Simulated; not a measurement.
## GaP: response to strain

The reference is GaP in the zinc blende structure (space group F-43m, No. 216; a = 5.506 Å). Axes: x, y, z lie along the cube axes.

Strains are applied to the cell and any free atomic positions relax; under biaxial strain the out-of-plane vector relaxes too.

All numbers come from PBE, no spin-orbit coupling, earlier PAW set.

Q: Only one of these has a direct gap. Which?
A. uniaxial strain ε_xx = +0.28 %
B. strain tensor (xx, yy, zz, yz, xz, xy) = (−1.79, −1.00, +1.33, +1.34, +0.10, +0.93) %
C. biaxial strain +1.83 %, plane normal [111], relaxed out of plane

A: A, uniaxial strain ε_xx = +0.28 %. Computed: uniaxial strain ε_xx = +0.28 %: direct at Γ; biaxial strain +1.83 %, plane normal [111], relaxed out of plane: indirect, Γ → T; strain tensor (xx, yy, zz, yz, xz, xy) = (−1.79, −1.00, +1.33, +1.34, +0.10, +0.93) %: indirect, Γ → R

Whether these cells are dynamically stable was not tested. The real GaP has an indirect gap at ambient pressure; PBE orders its close-lying valleys differently. Labels are those of the standard path for the cell's own space group.
